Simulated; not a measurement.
Ir, response to strain

Base system: Ir in the fcc (Cu type) structure (space group Fm-3m, No. 225; a = 3.872 Å; relaxed with 0.1 eV smearing). Axes: x, y, z lie along the cube axes.

Strains are applied to the cell and any free atomic positions relax; under biaxial strain the out-of-plane vector relaxes too.

All numbers come from PBE, PAW, 420 eV (no SOC).

Notes on the quantities. in-plane stress: mean in-plane stress (compression positive).

```csv
case,ratio −ε⊥/ε∥,in-plane stress
"biaxial strain −2.50 %, plane normal [001], relaxed out of plane",0.81,[?]
"biaxial strain −2.00 %, plane normal [001], relaxed out of plane",0.81,+14.0 GPa
"biaxial strain −1.50 %, plane normal [001], relaxed out of plane",0.80,+10.2 GPa
"biaxial strain −1.00 %, plane normal [001], relaxed out of plane",0.80,+6.6 GPa
"biaxial strain −0.50 %, plane normal [001], relaxed out of plane",–,+3.2 GPa
"biaxial strain +1.00 %, plane normal [001], relaxed out of plane",0.78,-6.0 GPa
"biaxial strain +1.50 %, plane normal [001], relaxed out of plane",0.78,-8.7 GPa
"biaxial strain +2.00 %, plane normal [001], relaxed out of plane",0.77,[?]
"biaxial strain +2.50 %, plane normal [001], relaxed out of plane",0.77,-13.8 GPa
```

**Question.** What belongs in the blanks?

**Answer.** 
- biaxial strain −2.50 %, plane normal [001], relaxed out of plane, in-plane stress: +17.9 GPa
- biaxial strain +2.00 %, plane normal [001], relaxed out of plane, in-plane stress: -11.4 GPa

No phonon test of stability was made. All final runs are without spin polarisation.
